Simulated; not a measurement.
**Hypothetical rock salt PdGe under a change: Ge → Cu**

Start from PdGe in the rock salt structure (space group Fm-3m, No. 225; a = 5.215 Å; a hypothetical phase, not in the database extracts checked).

The change: Cu takes the place of Ge on all its sites; the structure is relaxed again.

All numbers come from Kohn–Sham DFT with the PBE functional, run with PAW and 420 eV plane waves, no spin-orbit coupling, earlier PAW set. Γ-centred 16×16×16 mesh, Fermi–Dirac width 0.05 eV, for the changed cell.

| quantity | base | changed | shift |
|---|---|---|---|
| lattice parameter a | 5.215 Å | 5.007 Å | -0.2074 Å |
| space group | Fm-3m (No. 225) | Fm-3m (No. 225) | – |
| shortest interatomic distance | 2.607 Å | 2.504 Å | -0.1037 Å |
| band gap | zero | zero | – |

Final structure:

```xyz
2
Lattice="0.0000 2.5037 2.5037 2.5037 0.0000 2.5037 2.5037 2.5037 0.0000" Properties=species:S:1:pos:R:3 pbc="T T T"
Cu     0.0000     0.0000     0.0000
Pd     2.5037     2.5037     2.5037
```

No phonon test of stability was made. As relaxed here, CuPd is a hypothetical phase, not in the database extracts checked. All final runs are without spin polarisation.
